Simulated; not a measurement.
## A self-consistent single point of Fe2O3 (R-3c, 10 atoms in the cell) with the unnamed code

Level of theory: LDA (PW92)+U, harder PAW files (source: dft) made with PBE (plane waves; the unnamed code).

The input file:

Unnamed-code input:
```yaml
# Fe2O3
crystal:
  lattice:
    - [2.571410, 1.484604, 4.637347]
    - [-2.571410, 1.484604, 4.637347]
    - [0.000000, -2.969208, 4.637347]
  atoms:
    - { symbol: Fe, position: [0.854820, 0.854820, 0.854820], spin: 4.0 }
    - { symbol: Fe, position: [0.145180, 0.145180, 0.145180], spin: 4.0 }
    - { symbol: Fe, position: [0.645180, 0.645180, 0.645180], spin: 4.0 }
    - { symbol: Fe, position: [0.354820, 0.354820, 0.354820], spin: 4.0 }
    - { symbol: O, position: [0.444600, 0.750000, 0.055400] }
    - { symbol: O, position: [0.555400, 0.250000, 0.944600] }
    - { symbol: O, position: [0.055400, 0.444600, 0.750000] }
    - { symbol: O, position: [0.944600, 0.555400, 0.250000] }
    - { symbol: O, position: [0.750000, 0.055400, 0.444600] }
    - { symbol: O, position: [0.250000, 0.944600, 0.555400] }
basis:
  ecutwfc: 930.0
kpoints:
  mp_grid: { grid: [5, 5, 5] }
hamiltonian:
  xc: lda
  pseudopotentials: { kind: paw, source: dft }
  hubbard:
    sites:
      - { species: Fe, l: d, u_eff: 5.3 }
    projectors: ortho-atomic
magnetization:
  spin_polarized: true
scf:
  occupations: { method: gaussian, width: 0.1 }
output:
  forces: true
  eigenvalues: true
  stress: true
```

Log, with long lists cut:

```
WARN dft: RAYON_NUM_THREADS=1 ignored (pool sized by the plan → 1); use --threads N
Pseudopotentials: kind: paw
Pseudopotential: Fe, paw, valence charge 16
Pseudopotential: O, paw, valence charge 6
Crystal: 10 atoms, lattice volume = 106.219 Å³
Basis set: ecut = 930 eV, 6839 PW (Γ)
Bands: 70, of which v1, the nominal top of the filled ones, is band 50 counted from 1 (49 counted from 0)
Symmetry: 12 space group operations
Space group: R-3c (ITA 167), of the structure as read, at distance tolerance 4.7e-5 Å
Magnetic group: BNS 167.103 (UNI 1333), of the structure as read, at distance tolerance 4.7e-5 Å
k-points: 19 of 125
PAW frozen core: Fe, regenerated for the run's functional, and the local potential with it
PAW frozen core: O, regenerated for the run's functional, and the local potential with it
Initial density: superposition of atomic densities (chi_scale 0.1, normalization cell, long waves kept (reshape's long-wave potential 0.01 eV rms))
Starting moments: Σ|m| = 16 μB on 4 of 10 sites
Initial wavefunctions: pseudopotential atomic-orbital guess
Eigensolver: davidson
Functional: x = slater, c = lda
SCF iter   1: F=—  HF=-21004.526657 eV  |F-HF|=—  |Δ(HF+E_count)|=         —  Δρ=7.18e-2 (↑5.85e-2 ↓7.18e-2)  dr2=8.46e0  dr2_m=1.64e0  M=17.956 μB ∫|m|=17.956 μB  β_m=1.00  ethr=3.10e-3  ⟨swp⟩=5.4  Hψ=8807  notcnv=0  defer=16
all-band conjugate gradients solve this SCF's bands
preconditioner: auto → Kerker (q_TF=auto, 2.701 Å⁻¹)
spin=Collinear: Kerker preconditioning applied to the charge; magnetization (m = ρ↑ − ρ↓) channel mixes plain (no charge-response kernel on spin).
SCF iter   2: F=—  HF=-21005.086956 eV  |F-HF|=—  |Δ(HF+E_count)|=   5.60e-1  Δρ=4.36e-2 (↑4.36e-2 ↓4.18e-2)  dr2=1.74e0  dr2_m=1.34e0  M=20.000 μB ∫|m|=20.000 μB  β_m=1.00  ethr=3.10e-3  ⟨swp⟩=2.1  Hψ=4368  notcnv=0  defer=269
preconditioner: auto → Resta (q_TF=auto, 2.701 Å⁻¹)
   [... lines left out ...]
SCF iter  11: F=—  HF=-21005.620425 eV  |F-HF|=—  |Δ(HF+E_count)|=   1.57e-4  Δρ=1.71e-4 (↑4.51e-5 ↓1.71e-4)  dr2=3.19e-5  dr2_m=5.74e-6  M=20.000 μB ∫|m|=20.000 μB  β_m=0.88  ethr=6.22e-8  ⟨swp⟩=1.6  Hψ=3482  notcnv=0  defer=262
SCF iter  12: F=—  HF=-21005.620441 eV  |F-HF|=—  |Δ(HF+E_count)|=   1.60e-5  Δρ=3.73e-5 (↑1.47e-5 ↓3.73e-5)  dr2=2.59e-6  dr2_m=2.92e-7  M=20.000 μB ∫|m|=20.000 μB  β_m=0.94  ethr=3.19e-8  ⟨swp⟩=2.3  Hψ=3815  notcnv=0  defer=262
SCF iter  13: F=—  HF=-21005.620440 eV  |F-HF|=—  |Δ(HF+E_count)|=   3.64e-7  Δρ=9.40e-6 (↑9.40e-6 ↓9.02e-6)  dr2=2.15e-7  dr2_m=2.48e-8  M=20.000 μB ∫|m|=20.000 μB  β_m=0.89  ethr=2.59e-9  ⟨swp⟩=2.0  Hψ=3046  notcnv=0  defer=262
SCF iter  14: F=-21005.620440 eV  HF=-21005.620440 eV  |F-HF|=3.14e-8  |Δ(HF+E_count)|=   3.75e-8  Δρ=5.69e-6 (↑3.35e-6 ↓5.69e-6)  dr2=5.56e-8  dr2_m=6.53e-9  M=20.000 μB ∫|m|=20.000 μB  ethr=1.00e-10  ⟨swp⟩=9.8  Hψ=10513  notcnv=0
SCF 1 converged in 14 iterations: F = -21005.620440 eV  dr2 = 5.56e-8
WARN: an SCF from antiferromagnetic starting moments (-4.07, -4.07, 4.07, 4.07, 0.00, 0.00, 0.00, 0.00, 0.00, 0.00 Bohr magnetons, atom by atom) was not made, …
SCF converged after 14 iterations
Magnetization: 20.0000 μB (60.0000 up, 40.0000 down)
Absolute magnetization: 20.0000 μB (∫|ρ↑−ρ↓|, with the PAW one-centre terms)
Spin contamination: 0.0106 ħ² per cell (⟨S²⟩ above its minimum at these occupations)
Per-site moments (μB) at R_I (Å): [(3.9489344126112607, 0.8194067800234011), (3.9489344126112638, 0.8194067800234014), (3.9489344126112633, 0.8194067800234014), (3.9489344126112624, 0.8194067800234011), (0.385108768202478, 0.8194067800234012), [...]
Free energy (F): -21005.620440 eV
Harris-Foulkes:  -21005.620440 eV  (|F-HF|=3.14e-8)
Internal energy: -21005.620440 eV  (E = F + TS)
E sigma→0 (E₀):  -21005.620440 eV
Fermi energy:    10.628883 eV
--- Per-component energies (eV) ---
  E_band       = -1480.084341
  E_kinetic    = 3771.202071
  E_local      = -15093.349781  (includes V_loc(G=0)·N_el)
  E_nonlocal   = 2535.085281
  E_hartree    = 4616.999131
  E_xc         = -1101.048238
  E_vxc        = -1431.756642  (∫ρ·V_xc dr)
  E_hubbard    = 6.579766  (on-site DFT+U / exact-exchange correction)
  E_vhub       = -47.812990  (the Hubbard potential's part of the band-sum identity)
  E_paw        = -5561.484636  (= ΣΔE_a)
  E_vpaw       = -447.464582  (= ΣTr[D̂ρ^β])
  E_aug_tail   = 0.000112  (compensation charges beyond the density's cutoff)
  E_ewald      = -10181.787586
  E_core_change = 2.183440  (= ΣΔE_core)
   [... lines left out ...]
        0.000000     -10.232024      -0.000000
        0.000000      -0.000000     -10.147216
  P = ⅓ Tr σ = -10.2038 GPa (-102.038 kbar)
  The stress holds the Pulay correction. Without it, at fixed plane waves, as pw.x and ABINIT print it: P = -10.2219 GPa
--- Band table (eV; the first three rows and the last of 38) ---
  k-point 0 ↑: bands = ["-80.8713", "-80.8694", "-80.8686", "-80.8665", "-47.2102", "-47.2053", "-47.1998", "-47.1998", "-47.1981", "-47.1981", "-47.1851", "-47.1849", "-47.1825", "-47.1825", "-47.1796", "-47.1796", "-8.6618", "-7.3538", "-7.3538", [...]
  k-point 1 ↑: bands = ["-80.8710", "-80.8695", "-80.8689", "-80.8668", "-47.2100", "-47.2056", "-47.1999", "-47.1994", "-47.1983", "-47.1963", "-47.1863", "-47.1853", "-47.1821", "-47.1816", "-47.1810", "-47.1794", "-8.5207", "-7.3745", "-7.3413", [...]
  k-point 2 ↑: bands = ["-80.8705", "-80.8699", "-80.8687", "-80.8677", "-47.2087", "-47.2068", "-47.2002", "-47.1999", "-47.1966", "-47.1939", "-47.1866", "-47.1858", "-47.1847", "-47.1817", "-47.1802", "-47.1794", "-8.1487", "-7.6927", "-7.3329", [...]
  k-point 18 ↓: bands = ["-76.0112", "-76.0110", "-76.0079", "-76.0077", "-42.5067", "-42.5063", "-42.4924", "-42.4903", "-42.4863", "-42.4854", "-42.4816", "-42.4807", "-42.4683", "-42.4666", "-42.4649", "-42.4626", "-7.2343", "-7.0942", "-6.4411", [...]
Occupation matrices written to occupation_matrices
```

The run converged in 14 iterations.

The starting cell comes from a database of computed structures (which also holds hypothetical and non-ambient phases and stackings), without a prior relaxation at this level. Its lattice was rescaled by a random factor within 2.5 % of one. The run is ferromagnetic, with all four Fe moments parallel as in the typed start, whereas real hematite (this R-3c phase) is antiferromagnetic. So the energy, bands, forces and stress here are not those of its magnetic ground state. Other orders were not searched systematically. With U or open f shells several self-consistent states can exist. The program warned that, by what it read of turns of the moments, another magnetic order lies lower. With a pressure of about -10 GPa the cell is away from its equilibrium volume at this level. The unnamed code's pressure includes its estimate of the finite-basis (Pulay) stress.

These are the values that this program gave, and no reference: magnets with a U can end in a higher state.

Cost on one core of a shared machine: roughly 80 s.
